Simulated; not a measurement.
Consider this model of amorphous B$_{24}$O$_{36}$.

```yaml
crystal:
  lattice:
    - [9.00301, 0.00000, 0.00000]
    - [0.00000, 9.00301, 0.00000]
    - [0.00000, 0.00000, 9.00301]
  atoms:
    - { symbol: B, position: [0.29130, 0.94554, 0.35459] }
    - { symbol: B, position: [0.82551, 0.47502, 0.74167] }
    - { symbol: B, position: [0.24172, 0.90085, 0.96210] }
    - { symbol: B, position: [0.04790, 0.80394, 0.60098] }
    - { symbol: B, position: [0.28467, 0.70405, 0.48172] }
    - { symbol: B, position: [0.92730, 0.31405, 0.36201] }
    - { symbol: B, position: [0.69885, 0.72458, 0.28912] }
    - { symbol: B, position: [0.94102, 0.57416, 0.29729] }
    - { symbol: B, position: [0.30668, 0.16662, 0.20904] }
    - { symbol: B, position: [0.21304, 0.15773, 0.85452] }
    - { symbol: B, position: [0.61283, 0.64369, 0.82360] }
    - { symbol: B, position: [0.80628, 0.85761, 0.49928] }
    - { symbol: B, position: [0.59776, 0.33309, 0.66176] }
    - { symbol: B, position: [0.86817, 0.93531, 0.74439] }
    - { symbol: B, position: [0.10746, 0.13478, 0.37916] }
    - { symbol: B, position: [0.44316, 0.11163, 0.69143] }
    - { symbol: B, position: [0.10281, 0.38804, 0.74852] }
    - { symbol: B, position: [0.52530, 0.31027, 0.12713] }
    - { symbol: B, position: [0.86822, 0.96572, 0.01992] }
    - { symbol: B, position: [0.35697, 0.48119, 0.61516] }
    - { symbol: B, position: [0.76990, 0.19082, 0.16138] }
    - { symbol: B, position: [0.56634, 0.58819, 0.09960] }
    - { symbol: B, position: [0.44526, 0.85476, 0.76248] }
    - { symbol: B, position: [0.04375, 0.76059, 0.11168] }
    - { symbol: O, position: [0.98855, 0.45111, 0.37822] }
    - { symbol: O, position: [0.34909, 0.17898, 0.78994] }
    - { symbol: O, position: [0.81177, 0.29316, 0.26537] }
    - { symbol: O, position: [0.54617, 0.59408, 0.94949] }
    - { symbol: O, position: [0.00947, 0.87489, 0.73169] }
    - { symbol: O, position: [0.74731, 0.35428, 0.68770] }
    - { symbol: O, position: [0.63275, 0.20604, 0.09587] }
    - { symbol: O, position: [0.09985, 0.25799, 0.83057] }
    - { symbol: O, position: [0.91481, 0.82707, 0.06585] }
    - { symbol: O, position: [0.75715, 0.60181, 0.78971] }
    - { symbol: O, position: [0.04505, 0.64322, 0.20959] }
    - { symbol: O, position: [0.22930, 0.43560, 0.67928] }
    - { symbol: O, position: [0.37853, 0.26784, 0.12304] }
    - { symbol: O, position: [0.81978, 0.99125, 0.87758] }
    - { symbol: O, position: [0.35928, 0.57196, 0.49187] }
    - { symbol: O, position: [0.59439, 0.71664, 0.17894] }
    - { symbol: O, position: [0.54856, 0.74727, 0.73208] }
    - { symbol: O, position: [0.32929, 0.80073, 0.37267] }
    - { symbol: O, position: [0.49748, 0.44660, 0.66977] }
    - { symbol: O, position: [0.18406, 0.73989, 0.59108] }
    - { symbol: O, position: [0.55483, 0.45340, 0.16768] }
    - { symbol: O, position: [0.36633, 0.85151, 0.89144] }
    - { symbol: O, position: [0.18054, 0.04126, 0.94891] }
    - { symbol: O, position: [0.17216, 0.00680, 0.43290] }
    - { symbol: O, position: [0.18058, 0.80171, 0.05998] }
    - { symbol: O, position: [0.98416, 0.19390, 0.44296] }
    - { symbol: O, position: [0.36771, 0.03259, 0.25331] }
    - { symbol: O, position: [0.94400, 0.78790, 0.48878] }
    - { symbol: O, position: [0.43303, 0.96398, 0.65609] }
    - { symbol: O, position: [0.16773, 0.20708, 0.25839] }
    - { symbol: O, position: [0.86101, 0.07424, 0.12679] }
    - { symbol: O, position: [0.79501, 0.60786, 0.30287] }
    - { symbol: O, position: [0.70318, 0.84230, 0.38762] }
    - { symbol: O, position: [0.97801, 0.47481, 0.74264] }
    - { symbol: O, position: [0.55404, 0.19145, 0.62503] }
    - { symbol: O, position: [0.77499, 0.94115, 0.62331] }
```

Methods: PBE, scalar-relativistic without spin-orbit coupling; r2SCAN, scalar-relativistic without spin-orbit coupling; HSE06, scalar-relativistic without spin-orbit coupling. Neutral PBE cell, which sets geometry, pressure and energy: sampling: a 2×2×2 Γ-centred mesh; Fermi-Dirac width 0.02 eV; no spin polarisation. Exact exchange is cut at the faces of this 9 Å cell, which leaves hybrid gaps a finite-size error.

Preparation: random packing, a CHGNet melt and quench, and a DFT relaxation. O atoms were pushed apart under 1.9 Å during the dynamics, to hinder bonds among them. The hot cell started wider than the set density and was brought back towards it in steps. It is the lowest in DFT energy of 2 quenches. It is a model cell: composition and starting density were chosen by hand, and all elements were melted together. No dispersion term was used. Its density started from a set value of 1.90 and ended at 1.90 g/cm³. The quench (nominally 81 K/ps over its main leg) was far faster than any real one, so the model tends to hold more defects than a real film. Values belong to this one cell and scatter from quench to quench. The volume was held where the preparation left it.

Task: Give the pressure, the energy against reference phases and the spacing of the highest filled and lowest empty levels.

Result: 
```json
{
 "Pressure on a 2×2×2 Γ-centred mesh": "1.34 GPa",
 "Largest force and stress component on that mesh (the relaxation ran on the zone centre alone)": "0.03 eV/Å and 1.9 GPa",
 "Energy relative to B2O3 (P3_121) (lowest mix at this level among the phases computed, not always the ambient ones)": "0.033 eV/atom",
 "Level gap on a 2×2×2 Γ-centred mesh (PBE)": "5.77 eV",
 "Level gap at the zone centre (PBE)": "5.83 eV",
 "Level gap at the zone centre (r2SCAN)": "6.39 eV",
 "Level gap at the zone centre (HSE06)": "7.62 eV",
 "Distance between the nearest levels spread over more than a fifth of the atoms or a third of the atoms of their main element (six at least) (PBE, zone centre)": "6.17 eV"
}
```

Task: At PBE and the zone centre, how localised are the states just below and above the Fermi level (participation number: the atoms over which a state spreads)?

Result: The highest filled state is spread over 8.9 atoms' worth, largest on O53, with weights by element (charge in smoothed Voronoi cells) O 0.94, B 0.06. The lowest empty state is spread over 36.7 atoms' worth, largest on B20, with weights by element (charge in smoothed Voronoi cells) O 0.55, B 0.45.

At PBE the levels at the filled edge of the gap are localised (band-tail or defect states), and the nearest spread-out levels lie 6.2 eV apart at the zone centre.

Bonds are counted up to B-B 1.97 Å, B-O 1.62 Å, O-O 1.58 Å. Two cations that share two anions don't count as bonded, nor two that share one unless they lie closer than B-B 1.80 Å.

Added carriers, by PBE, scalar-relativistic without spin-orbit coupling on the zone centre alone. Charged cells keep the cell fixed and stand in a uniform background, with no image correction, at a width of 0.01 eV; where the count is odd the moment is locked at 1 μB, unless the neutral cell bore moments. Each starts from the undistorted neutral geometry alone. PBE's self-interaction favours spread-out carriers, so it can miss traps that a hybrid finds.

Task: What happens at PBE when the cell takes an extra electron and the atoms relax?

Result: Relaxation lowers the charged cell by 0.44 eV. The largest moves are O59 0.31 Å, B20 0.30 Å, O36 0.24 Å, O34 0.21 Å. The level that holds the added charge spreads over 4.7 atoms' worth, most on B20 (weight 0.44): a localised (trapped) carrier, which neighbours of that atom can share. No bond crosses its cut-off with a change of over 0.15 Å. Made neutral again at that geometry, the cell lies +1.28 eV from the neutral start.

Task: What happens at PBE when the cell takes a hole and the atoms relax?

Result: Relaxation lowers the charged cell by 0.12 eV. The largest moves are O28 0.43 Å, O36 0.27 Å, O34 0.26 Å, O43 0.25 Å. The level that was emptied spreads over 18.4 atoms' worth, most on O26 (weight 0.10): a carrier spread over the cell. No bond crosses its cut-off with a change of over 0.15 Å. Made neutral again at that geometry, the cell lies +0.13 eV from the neutral start.
